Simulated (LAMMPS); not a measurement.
Symmetric tilt boundaries about [1-10] in Ni (fcc) at 0 K, each the lowest of many starting structures.

Method: classical force field (static), pair style eam/alloy, file NiAlH_jea.eam.alloy (LAMMPS).

| rotation (°) | energy | Σ | excess volume | plane |
|---|---|---|---|---|
| 11.5 | 0.737 J/m² | 99 | 0.28 Å | (1 1 14) |
| 20.1 | 0.883 J/m² | 33 | 0.36 Å | (118) |
| 22.8 | 0.878 J/m² | 51 | 0.40 Å | (117) |
| 26.5 | 0.904 J/m² | 19 | 0.31 Å | (116) |
| 31.6 | 0.827 J/m² | 27 | 0.41 Å | (115) |
| 44 | 0.710 J/m² | 57 | 0.39 Å | (227) |
| 46 | 0.643 J/m² | 59 | 0.36 Å | (3 3 10) |
| 50.5 | 0.375 J/m² | 11 | 0.21 Å | (113) |
| 55.9 | 0.650 J/m² | 41 | 0.20 Å | (338) |
| 59 | 0.729 J/m² | 33 | 0.23 Å | (225) |
| 70.5 | 0.807 J/m² | 3 | 0.27 Å | (112) |
| 86.6 | 0.870 J/m² | 17 | 0.30 Å | (223) |
| 97.1 | 0.732 J/m² | 57 | 0.26 Å | (445) |
| 118 | 0.547 J/m² | 67 | 0.29 Å | (776) |
| 121 | 0.680 J/m² | 33 | 0.33 Å | (554) |
| 130 | 0.920 J/m² | 11 | 0.36 Å | (332) |
| 141 | 1.10 J/m² | 9 | 0.37 Å | (221) |
| 148 | 1.11 J/m² | 27 | 0.39 Å | (552) |
| 153 | 1.08 J/m² | 19 | 0.39 Å | (331) |
| 164 | 0.937 J/m² | 51 | 0.35 Å | (551) |

Caution (rows 26.5; 46; 148): the lowest energy was reached by under three starts, so a lower structure may have been missed.
